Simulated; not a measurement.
Consider this model of amorphous germanium telluride (Ge₂₄Te₂₄).

```
GeTe
1.0
   10.94354    -0.50063    -0.66013
   -0.50063    11.23665    -0.57870
   -0.66013    -0.57870    11.49884
Ge Te
24 24
Cartesian
 10.28503  -0.08989   6.91059
  9.35165  -0.61469   9.82018
  7.98735   3.15621   8.39824
  5.06752   6.87997   5.38849
  8.02220   0.95522   5.10141
  1.45952   7.76600   3.47965
  3.44773   1.16123   8.01765
  9.56448  -0.19850   2.14362
  2.89619   0.01423   2.03694
  5.47115   3.67349   3.16872
  2.55287   9.76432   7.43309
  5.73221   0.52890   6.52971
  5.38893   5.91699   7.95755
  8.44281   5.58984   5.59687
 -0.52907   4.00322   8.25606
  8.75493   6.59247  10.14787
  2.14191   2.46354   2.39385
  4.59600   9.93250   1.97376
  5.20129  10.31970  -0.50164
 -0.00979   5.27780   6.05402
  4.11043   0.63269  10.47860
  1.45065   5.31906   0.74627
  8.67179   3.51443   1.57153
 -0.49243   8.98527   4.85569
  0.90391   1.93436   9.32851
  7.81593   9.67480  -0.55118
  6.53610   3.70188   6.17452
  1.11495   0.22086   5.50392
  0.25753   9.64430   1.73771
  3.44923   7.23633   1.43341
  7.08112   0.77096   9.16085
  6.86005   1.24024   2.53188
  6.83023   4.61603  10.30551
 10.28098   5.88019   1.49027
  3.63667   7.89643   9.23015
  7.93825   9.56690   3.70445
  2.81156   3.67230   6.41217
  4.16296   3.33859   0.63569
  3.16298   5.44673   3.97588
  3.96513   1.75255   4.54108
 -0.14431   9.07595   7.62174
 10.03483   2.73254   3.87542
  3.81639   9.32071   5.01993
  0.22963   5.97597   9.82862
  1.26712  10.46767  10.33828
  7.04166   6.46864   3.46853
 10.60204   2.00987   0.13693
  7.64155   7.42191   7.52226
```

Calculation: PBE, scalar-relativistic without spin-orbit coupling, PAW (unnamed code default set, large-core Te) (plane waves to 420 eV). Neutral PBE cell, relaxed on one k-point at (1/4, 1/4, 1/4); sampling for pressure and energy: a 2×2×2 Γ-centred mesh; Fermi-Dirac width 0.05 eV; no spin polarisation.

The cell was melted and quenched by ab initio molecular dynamics and then relaxed. The hot cell started wider than the set density and was brought back towards it in steps. It is a model cell: composition and starting density were chosen by hand, and all elements were melted together. No dispersion term was used. Its density started from a set value of 5.69 and ended at 5.69 g/cm³. Cooling (nominally 130 K/ps over its main leg) ran many orders faster than in experiment, which tends to leave more defects and strain. A cell of this size samples the disorder only roughly. The volume was held where the preparation left it and the shape relaxed.

Question: Give the pressure, the energy against reference phases and the spacing of the highest filled and lowest empty levels.

Answer: 
```yaml
Pressure on a 2×2×2 Γ-centred mesh: 1.50 GPa
Largest force and stress component on that mesh (the relaxation ran on one k-point at (1/4, 1/4, 1/4)): 0.33 eV/Å and 1.6 GPa
Energy relative to GeTe (R3m) (lowest mix at this level among the phases computed, not always the ambient ones): 16.0 kJ/mol of atoms
Gap on a 2×2×2 Γ-centred mesh (PBE): within the smearing (under twice its width)
```

Question: At PBE and the zone centre, how localised are the states just below and above the Fermi level (participation number: the atoms over which a state spreads)?

Answer: The highest filled state is spread over 31.4 atoms' worth, largest on Te47, with weights by element (charge in smoothed Voronoi cells) Te 0.64, Ge 0.36. The lowest empty state is spread over 27.5 atoms' worth, largest on Te40, with weights by element (charge in smoothed Voronoi cells) Te 0.62, Ge 0.38.

The levels at the Fermi energy are partly filled. A closed spacing in one fast-quenched cell at PBE doesn't show the material to be a metal.

Bonds are counted up to Ge-Ge 2.85 Å, Ge-Te 3.12 Å, Te-Te 3.31 Å.
